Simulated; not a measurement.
Take Ge in the diamond structure (space group Fd-3m, No. 227; a = 5.700 Å) as the base. Axes: x, y, z lie along the cube axes.

Computed with DFT with PBE-D3(BJ), PAW potentials and a 420 eV plane-wave cutoff, spin-orbit coupling left out.

One change was made to it. Results:

```tsv
quantity	base	after
space group	Fd-3m (No. 227)	Fd-3m (No. 227)
energy relative to the base (free energy F)	0 meV/atom	+1.1 meV/atom
pressure	0.0 GPa	-0.9 GPa
```

Q: Name the change that was made.
(A) isotropic strain +0.52 %
(B) isotropic strain −1.91 %
(C) biaxial strain −2.41 %, plane normal [001]
(D) biaxial strain +2.51 %, plane normal [111]
(E) tensor shear ε_xz = −1.37 %

A: A, isotropic strain +0.52 %. For comparison, the energy relative to the base in the other runs: isotropic strain −1.91 % gives +16 meV/atom; biaxial strain +2.51 %, plane normal [111] gives +13 meV/atom; tensor shear ε_xz = −1.37 % gives +3.0 meV/atom; biaxial strain −2.41 %, plane normal [001] gives +11 meV/atom.

Ge is a semiconductor, but this level gives it no gap. The k-mesh and 0.05 eV smearing of these runs therefore leave anisotropic stresses uncertain by several tenths of a GPa, and small strain energies with them. Relaxations can't break the symmetry they start with, and stability was not tested. The base started in C2/m and relaxed to Fd-3m at this level.
